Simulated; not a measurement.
# SnSe2, response to strain

Consider SnSe$_{2}$ in the CdI2 type structure (space group P-3m1, No. 164; a = 3.8403 Å, c = 6.0057 Å; layered, stacked along the Cartesian z axis). Axes: x lies along a and z along c of the hexagonal cell.

Strains are applied to the cell and any free atomic positions relax; under biaxial strain the out-of-plane vector relaxes too; under stress the whole cell relaxes.

The values are results of PBE-D3(BJ), scalar-relativistic without spin-orbit coupling, not measurements.

| variant | volume per atom | smallest direct gap | band gap | gap character | space group |
|---|---|---|---|---|---|
| base | 25.57 Å³ | 0.82 eV | 0.36 eV | indirect, K–Γ (79 % along) → k = (0, 0.400, 1/3) in the run's primitive reciprocal basis | P-3m1 (No. 164) |
| biaxial strain +0.13 %, plane normal [001], relaxed out of plane | 25.60 Å³ | 0.79 eV | 0.35 eV | indirect, K–Γ (79 % along) → k = (0, 0.400, -1/3) in the run's primitive reciprocal basis | P-3m1 (No. 164) |
| biaxial strain +1.02 %, plane normal [001], relaxed out of plane | 25.77 Å³ | 0.57 eV | 0.26 eV | indirect, K–Γ (79 % along) → k = (0, 0.400, -1/3) in the run's primitive reciprocal basis | P-3m1 (No. 164) |
| biaxial strain +1.53 %, plane normal [001], relaxed out of plane | 25.85 Å³ | 0.44 eV | 0.21 eV | indirect, K–Γ (79 % along) → k = (0, 0.400, -1/3) in the run's primitive reciprocal basis | P-3m1 (No. 164) |
| biaxial strain +3.73 %, plane normal [001], relaxed out of plane | 25.98 Å³ | – | zero | – | P-3m1 (No. 164) |
| uniaxial strain ε_xx = +2.95 % | 26.32 Å³ | 0.57 eV | ___ | indirect, Γ–C (21 % along) → k = (0, 0.400, 1/3) in the run's primitive reciprocal basis | C2/m (No. 12) |
| uniaxial stress, 0.5 GPa compression along z | 25.25 Å³ | 0.66 eV | 0.23 eV | indirect, K–Γ (79 % along) → k = (0, 0.400, 1/3) in the run's primitive reciprocal basis | P-3m1 (No. 164) |
| uniaxial stress, 2 GPa compression along x | 25.37 Å³ | 1.02 eV | 0.39 eV | indirect, k = (0.100, 0.100, 0) in the run's primitive reciprocal basis → k = (0.400, 0, -1/3) in the run's primitive reciprocal basis | C2/m (No. 12) |
| uniaxial stress, 0.5 GPa compression along x | 25.52 Å³ | 0.88 eV | 0.38 eV | indirect, Γ–C (21 % along) → k = (0.400, 0, -1/3) in the run's primitive reciprocal basis | C2/m (No. 12) |
| tensor shear ε_xy = +1.12 % | 25.56 Å³ | 0.82 eV | 0.30 eV | indirect, k = (0.100, 0.100, 0) in the run's primitive reciprocal basis → k = (0.400, -0.400, 1/3) in the run's primitive reciprocal basis | P-1 (No. 2) |

Task: Complete the table.

Result: 
- uniaxial strain ε_xx = +2.95 %, band gap: 0.22 eV

A case with no gap was solved on a k-mesh chosen for an insulator, which is coarse for it. Stability under load was not tested beyond the relaxation. The final runs are not spin-polarised. A zero or small gap of SnSe2 under biaxial strain +1.02 %, plane normal [001], relaxed out of plane, SnSe2 under biaxial strain +1.53 %, plane normal [001], relaxed out of plane, SnSe2 under biaxial strain +3.73 %, plane normal [001], relaxed out of plane and SnSe2 under uniaxial strain ε_xx = +2.95 % can be the functional's error rather than a property of the material. Labels are those of the standard path for the cell's own space group.
